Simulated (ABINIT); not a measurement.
How far to go with the plane-wave cutoff: Be (P-3m1, 2 atoms in the cell)

```
Be
1.0
    1.13928    -1.97328     0.00000
    1.13928     1.97328     0.00000
    0.00000     0.00000     3.56210
Be
2
Cartesian
  1.13928   0.65776   0.94053
  1.13928  -0.65776   2.67157
```

Computed with PBE, PAW (JTH v2.0 PBE PAW) (plane waves; ABINIT 10.0.3).

Base settings: pseudos = [Be.GGA_PBE-JTH.xml]; ecut = 20 Ha; pawecutdg = 40 Ha; pawxcdev = 0; occopt = 3; tsmear = 0.00367493 Ha; ngkpt = 6 6 3; nshiftk = 1; shiftk = 0 0 0; potentials = JTH v2.0 PBE PAW.

Moved along: pawecutdg.

The second cell is the first with its lattice scaled by 0.98.

The mesh stays at the base's, so the ladder's end is converged at best in this setting alone.

Only quantities that move along the ladder and can be compared are tabulated.

The count of work is k-points × plane waves × bands × iterations; it is no time. Core times come from one kind of shared machine, to one figure; runs under 30 s give none.

The starting cell has typed, rounded lattice constants, without a prior relaxation at this level. Its lattice was rescaled by up to half a per cent. One atom was moved a little off its site on purpose. Without a gap this mesh is coarse (it stands for a supercell whose shortest vector is 11 Å).

| ecut | free energy less the last step's (meV/atom) | energy of the compressed cell less the first (meV/atom) | pressure (GPa) | largest difference of a force vector from the last step's (eV/Å) | count of work / last | core time / last (rough) |
|---|---|---|---|---|---|---|
| 7 Ha | 10523.99 | 240.15 | -583.64 | 0.064 | 0.060 | – |
| 8 Ha | 5847.90 | 65.93 | -369.87 | 0.066 | 0.071 | – |
| 9 Ha | 3297.28 | 7.84 | -234.71 | 0.034 | 0.083 | – |
| 10 Ha | 1811.92 | 44.79 | -145.27 | 0.027 | 0.098 | – |
| 11 Ha | 999.73 | 33.26 | -89.94 | 0.005 | 0.11 | – |
| 12 Ha | 534.63 | 14.60 | -54.09 | 0.000 | 0.13 | – |
| 14 Ha | 152.50 | 8.16 | -19.04 | 0.000 | 0.17 | – |
| 16 Ha | 44.31 | 9.93 | -5.83 | 0.001 | 0.20 | – |
| 18 Ha | 21.64 | 9.08 | -1.67 | 0.000 | 0.23 | – |
| 20 Ha | 18.83 | 9.05 | -0.85 | 0.001 | 0.28 | 0.5 |
| 22 Ha | 17.86 | 9.02 | -1.01 | 0.000 | 0.31 | – |
| 24 Ha | 15.41 | 9.03 | -1.29 | 0.001 | 0.39 | – |
| 27 Ha | 9.60 | 8.98 | -1.46 | 0.001 | 0.43 | – |
| 30 Ha | 4.57 | 9.07 | -1.28 | 0.001 | 0.54 | 0.5 |
| 35 Ha | 0.72 | 9.02 | -0.92 | 0.000 | 0.62 | – |
| 40 Ha | 0.19 | 9.01 | -0.77 | 0.000 | 0.84 | 0.6 |
| 48 Ha | 0.00 | 9.03 | -0.80 | 0.000 | 1.0 | 1 |

Coarsest ecut that holds the free energy within 2 meV/atom of the last step, with all finer ones: 35 Ha; the step before is off by 4.6 meV/atom.

Coarsest ecut that holds the forces within 0.02 eV/Å of the last step, with all finer ones: 11 Ha, at 0.11 of the last step's count of work; the step before is off by 0.027 eV/Å.

Coarsest ecut that holds the energy of the compressed cell less the first within 2 meV/atom of the last step, with all finer ones: 14 Ha, at 0.17 of the last step's count of work; the step before is off by 5.6 meV/atom.

The energy difference between the two cells stays within 1 meV/atom of the last step's from 14 Ha on, the total only from 35 Ha on: much of the error is common to both cells and cancels.

Two neighbours can agree and both be off: 20 Ha and 22 Ha differ by 0.97 meV/atom in the free energy, yet lie about 18 meV/atom from the last step.

At the lowest cutoff the pressure lies 583 GPa under the last step's, the usual sign of Pulay stress in an incomplete plane-wave basis.
